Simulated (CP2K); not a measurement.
# Short convergence ladders for InN (P3m1, 4 atoms in the cell)

```
InN
1.0
    3.52230     0.00000     0.00000
   -1.76115     3.05040     0.00000
    0.00000     0.00000     5.67150
In N
2 2
Cartesian
  1.76115   1.01680   2.88575
  0.00000   2.03360   0.00000
  1.76115   1.01680   4.98525
  0.00000   2.03360   2.14950
```

Base method: PBE, GPW, DZVP-MOLOPT-SR-GTH basis, GTH-PBE potentials (GTH_POTENTIALS) (CP2K).

Base settings: CUTOFF = 500 Ry; REL_CUTOFF = 50 Ry; SMEAR/METHOD = FERMI_DIRAC; ELECTRONIC_TEMPERATURE = 580.23 K; KPOINTS/SCHEME = MONKHORST-PACK 4 4 2; GAMMA_CENTERED = T; XC_FUNCTIONAL = PBE; In/BASIS_SET = DZVP-MOLOPT-SR-GTH-q13; In/POTENTIAL = GTH-PBE-q13; N/BASIS_SET = DZVP-MOLOPT-SR-GTH-q5.

**The k-point mesh**

The second cell is the first with its lattice scaled by 0.98.

Only quantities that move along the ladder and can be compared are tabulated.

| KPOINTS/SCHEME | free energy less the last step's (meV/atom) | energy of the compressed cell less the first (meV/atom) | pressure (GPa) | largest difference of a force vector from the last step's (eV/Å) |
|---|---|---|---|---|
| MONKHORST-PACK 2 2 1 | 235.79 | 95.64 | 12.28 | 0.387 |
| MONKHORST-PACK 4 4 2 | 16.11 | 86.14 | 10.10 | 0.043 |
| MONKHORST-PACK 4 4 3 | 15.78 | 85.77 | 10.01 | 0.029 |
| MONKHORST-PACK 8 8 4 | 0.00 | 84.68 | 9.79 | 0.000 |

Coarsest KPOINTS/SCHEME that holds the forces within 0.02 eV/Å: not settled: the last two steps still differ by 0.029 eV/Å, over half the tolerance, so the ladder does not show it.

Coarsest KPOINTS/SCHEME that holds the pressure within 1 GPa of the last step, with all finer ones: MONKHORST-PACK 4 4 2; the step before is off by 2.5 GPa.

Coarsest KPOINTS/SCHEME that holds the energy of the compressed cell less the first within 2 meV/atom: not settled: the last two steps still differ by 1.1 meV/atom, over half the tolerance, so the ladder does not show it.

**The k-point mesh at a smearing width of 0.02 eV**

In this ladder: ELECTRONIC_TEMPERATURE = 232.09 K. Moved along: GAMMA_CENTERED.

Only quantities that move along the ladder and can be compared are tabulated.

| KPOINTS/SCHEME | free energy less the last step's (meV/atom) | pressure (GPa) | largest difference of a force vector from the last step's (eV/Å) |
|---|---|---|---|
| MONKHORST-PACK 4 4 2 | 17.15 | 10.11 | 0.054 |
| MONKHORST-PACK 5 5 3 | 5.63 | 9.88 | 0.019 |
| MONKHORST-PACK 6 6 3 | 2.57 | 9.84 | 0.012 |
| MONKHORST-PACK 8 8 5 | 0.23 | 9.78 | 0.001 |
| MONKHORST-PACK 10 10 5 | 0.00 | 9.77 | 0.000 |

Coarsest KPOINTS/SCHEME that holds the pressure within 0.1 GPa of the last step, with all finer ones: MONKHORST-PACK 6 6 3; the step before is off by 0.11 GPa.

Coarsest KPOINTS/SCHEME that holds the forces within 0.005 eV/Å of the last step, with all finer ones: MONKHORST-PACK 8 8 5; the step before is off by 0.012 eV/Å.

Coarsest KPOINTS/SCHEME that holds the free energy within 5 meV/atom of the last step, with all finer ones: MONKHORST-PACK 6 6 3; the step before is off by 5.6 meV/atom.

**The k-point mesh at a smearing width of 0.3 eV**

In this ladder: ELECTRONIC_TEMPERATURE = 3481.36 K. Moved along: GAMMA_CENTERED.

Only quantities that move along the ladder and can be compared are tabulated.

| KPOINTS/SCHEME | free energy less the last step's (meV/atom) | pressure (GPa) | largest difference of a force vector from the last step's (eV/Å) |
|---|---|---|---|
| MONKHORST-PACK 4 4 2 | 7.84 | 10.16 | 0.036 |
| MONKHORST-PACK 5 5 3 | 2.27 | 9.96 | 0.008 |
| MONKHORST-PACK 6 6 3 | 0.60 | 9.94 | 0.003 |
| MONKHORST-PACK 8 8 5 | 0.03 | 9.92 | 0.000 |
| MONKHORST-PACK 10 10 5 | 0.00 | 9.92 | 0.000 |

Coarsest KPOINTS/SCHEME that holds the free energy within 0.5 meV/atom of the last step, with all finer ones: MONKHORST-PACK 8 8 5; the step before is off by 0.60 meV/atom.

Coarsest KPOINTS/SCHEME that holds the forces within 0.005 eV/Å of the last step, with all finer ones: MONKHORST-PACK 6 6 3; the step before is off by 0.008 eV/Å.

Coarsest KPOINTS/SCHEME that holds the pressure within 0.05 GPa of the last step, with all finer ones: MONKHORST-PACK 5 5 3; the step before is off by 0.24 GPa.

On the base run: the starting cell has typed, rounded lattice constants, without a prior relaxation at this level. Its lattice was rescaled by up to half a per cent. One atom was moved a little off its site on purpose. Values carry the incompleteness of an atom-centred basis. In the base run, with a pressure of about 10 GPa the cell is away from its equilibrium volume at this level. The run gives no clean gap (levels at the Fermi energy touch, overlap or are partly filled at this smearing), which alone does not show that the compound is a metal. Without a gap this mesh is coarse (it stands for a supercell whose shortest vector is 11 Å).
